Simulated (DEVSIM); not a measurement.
Device: TaN/ZrO2/p-Si capacitor, at 300 K.

```csv
layer (left to right),material,thickness (nm),Na (cm⁻³)
1,ZrO2,4.10,-
2,Si,350,5.4e18
```

Metal gate on the left, work function 4.4 eV. Fixed charge at the semiconductor interface 0 cm⁻² (in units of +e); no interface traps.

This is a model device: material constants are rounded textbook-type values typed into the input, and sizes, dopings and lifetimes were drawn at random. Values at 300 K.

| parameter | ZrO2 | Si |
|---|---|---|
| gap (eV) | 5.7 | 1.124 |
| affinity (eV) | 2.6 | 4.05 |
| permittivity | 25 | 11.7 |
| Nc (cm⁻³) | - | 2.86e19 |
| Nv (cm⁻³) | - | 3.1e19 |

DEVSIM, 1D Poisson equation in equilibrium, Boltzmann statistics, complete ionisation; no quantum confinement or tunnelling. Metal contacts follow the ideal Schottky-Mott rule: no Fermi-level pinning, no interface dipoles.

Q: Tabulate band edges, carrier densities and field at 0.0 V on the gate.

A: Energies count from the Fermi level of the right contact; mesh points crowd at the junctions.

```csv
x (μm),Ec (eV),Ev (eV),n (cm⁻³),p (cm⁻³),field (V/cm)
0.000,1.800,-3.900,< 1e2,< 1e2,440000
0.0007134,1.831,-3.869,< 1e2,< 1e2,440000
0.001672,1.873,-3.827,< 1e2,< 1e2,440000
0.002692,1.918,-3.782,< 1e2,< 1e2,440000
0.003820,1.967,-3.733,< 1e2,< 1e2,440000
0.004514,0.568,-0.556,8.2e9,1.4e10,900000
0.005735,0.672,-0.452,1.5e8,7.9e11,800000
0.008618,0.867,-0.257,77000,1.5e15,560000
0.01301,1.032,-0.092,130,9.0e17,200000
0.02021,1.078,-0.046,< 1e2,5.2e18,6000
0.03254,1.079,-0.045,< 1e2,5.4e18,≈ 0
0.06503,1.079,-0.045,< 1e2,5.4e18,≈ 0
0.1130,1.079,-0.045,< 1e2,5.4e18,≈ 0
0.1906,1.079,-0.045,< 1e2,5.4e18,≈ 0
0.2767,1.079,-0.045,< 1e2,5.4e18,≈ 0
0.3095,1.079,-0.045,< 1e2,5.4e18,≈ 0
0.3285,1.079,-0.045,< 1e2,5.4e18,≈ 0
0.3402,1.079,-0.045,< 1e2,5.4e18,≈ 0
0.3481,1.079,-0.045,< 1e2,5.4e18,≈ 0
0.3511,1.079,-0.045,< 1e2,5.4e18,≈ 0
0.3528,1.079,-0.045,< 1e2,5.4e18,≈ 0
0.3541,1.079,-0.045,< 1e2,5.4e18,≈ 0
```
